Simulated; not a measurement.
```
CELL_PARAMETERS angstrom
      3.20642     0.00000     0.00000
     -1.60321     2.77684     0.00000
      0.00000     0.00000    55.45439
ATOMIC_POSITIONS crystal
  B  0.00000 0.00000 0.99999
  P  0.00000 0.00000 0.03588
  B  0.66667 0.33333 0.04783
  P  0.66667 0.33333 0.08329
  B  0.33333 0.66667 0.09515
  P  0.33333 0.66667 0.13063
  B  0.00000 0.00000 0.14253
  P  0.00000 0.00000 0.17839
  B  0.33333 0.66667 0.19040
  P  0.33333 0.66667 0.22621
  B  0.00000 0.00000 0.23821
  P  0.00000 0.00000 0.27405
  B  0.33333 0.66667 0.28600
  P  0.33333 0.66667 0.32145
  B  0.66667 0.33333 0.33332
  P  0.66667 0.33333 0.36922
  B  0.33333 0.66667 0.38116
  P  0.33333 0.66667 0.41662
  B  0.00000 0.00000 0.42848
  P  0.00000 0.00000 0.46396
  B  0.66667 0.33333 0.47586
  P  0.66667 0.33333 0.51173
  B  0.00000 0.00000 0.52373
  P  0.00000 0.00000 0.55954
  B  0.66667 0.33333 0.57154
  P  0.66667 0.33333 0.60738
  B  0.00000 0.00000 0.61934
  P  0.00000 0.00000 0.65478
  B  0.33333 0.66667 0.66666
  P  0.33333 0.66667 0.70255
  B  0.00000 0.00000 0.71449
  P  0.00000 0.00000 0.74995
  B  0.66667 0.33333 0.76181
  P  0.66667 0.33333 0.79729
  B  0.33333 0.66667 0.80920
  P  0.33333 0.66667 0.84506
  B  0.66667 0.33333 0.85707
  P  0.66667 0.33333 0.89288
  B  0.33333 0.66667 0.90487
  P  0.33333 0.66667 0.94071
  B  0.66667 0.33333 0.95267
  P  0.66667 0.33333 0.98811
```

Calculation: PBE (plane waves to 420 eV, PAW). Scalar-relativistic, without spin–orbit coupling; PBE gaps are too small against experiment. Its k-point mesh 9×9×1, Fermi–Dirac width 0.01 eV.

Task: Which polytype is this, and how does it compare with the cubic form?

Result: BP 21R (hcchhhc), stacking ACBABABCBACACABACBCBC, hexagonality 57 %, space group R3m (a stacking that need not occur in nature); +4.3 meV/atom against 3C, layer spacing over a = 0.8236 (ideal 0.8165).
